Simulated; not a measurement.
# By hand: formation energy of the neutral V_C in LaC (rock salt, Fm-3m)

This concerns the formation energy of the neutral V_C in LaC (rock salt, Fm-3m). Reaction: 8 LaC (rock salt) → cell A + C (graphite).

A: a supercell of 16 sites of LaC (rock salt, Fm-3m) with one empty C site amid 6 La; the host is a structure built by hand that this text hasn't matched to a measured one; spin state with PBE: run without spin.

Method: PAW, neutral cells at 0 K with nuclei at rest, on structures from PBE+D3(BJ). The program runs with its default PAW set. Other levels take these structures. The lattices are those relaxed with PBE+D3(BJ), so at other levels the solids can be strained, which adds to the spread. The runs are scalar-relativistic, without spin-orbit coupling. The cell is small for its defects, so this is an ordered compound on the host's lattice rather than an isolated defect. The value holds for the reservoirs listed; other chemical potentials shift it. Cell A has symmetry Fm-3m and got no random move, so less symmetric positions, which may lie lower, weren't tried.

Total energies of the cells in eV, at zero smearing width. They compare only within one column; the weights balance every element.

| cell | atoms | weight | PBE+D3(BJ) | LDA |
|---|---|---|---|---|
| A: LaC:V_C | 15 | +1 | -51758.59301 | -50306.01565 |
| C (graphite) | 4 | +1/4 | -1004.33912 | -971.91362 |
| LaC (rock salt) | 16 | −1 | -52006.98514 | -50546.12780 |

PBE+D3(BJ): (-51758.59301) + 1/4 × (-1004.33912) − (-52006.98514) = -2.693 eV.

LDA: (-50306.01565) + 1/4 × (-971.91362) − (-50546.12780) = -2.866 eV.
